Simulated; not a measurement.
Mo (bcc), cell Mo54, with the crystal as the starting point, held near 2 GPa [in the run: it stayed crystalline; mean temperature 290 K (target 300 K)]; MD at a mean temperature of 290 K and a mean pressure of 1.8 GPa, 4.9 ps sampled (in preparation the cell's shape was held), k-points: one point, (1/4, 1/4, 1/4), no spin polarisation or spin-orbit coupling.

Prepared at the same level. The single k-point off the zone centre breaks the cell's symmetry and adds a spurious shear stress. On the run's last frame a denser k-mesh moved the forces by 0.094 eV/Å rms, the static pressure by 0.47 GPa and the free energy by -8 meV/atom, which is about how far such values are converged. Warnings of the run: stress scf threshold loose, symmetry auto disabled.

Task: What first peak of g(r); Mo-Mo-Mo angle; coordination of Mo (bonds up to Mo-Mo 2.98 Å) does the program with PBE give?

Result: 
| Item | Result |
|---|---|
| first peak of g(r) | 2.73 Å, height 8.1 |
| Mo-Mo-Mo angle | mean 102°, spread 35°, most frequent near 70° |
| coordination of Mo (bonds up to Mo-Mo 2.98 Å) | 8.01 (8-fold 99 %) |
